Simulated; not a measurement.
Si on the 1x1 (110) surface of bcc W, one in a 2x2 cell, energies for each (28.7 Å²). Energies are per Si atom against bulk silicon (not a free atom), without zero-point or thermal terms; each row is named by its start, and symmetry keeps the Si atom over that site.

Method: PBE (plane waves to 420 eV, PAW).

Task: Which site binds most strongly?
A. bridge W-W (span 3.2 Å)
B. top W
C. bridge W-W (span 2.8 Å)

Result: A, bridge W-W (span 3.2 Å). Adsorption energies: bridge W-W (span 3.2 Å) -1.06 eV; bridge W-W (span 2.8 Å) -0.27 eV; top W 0.61 eV.
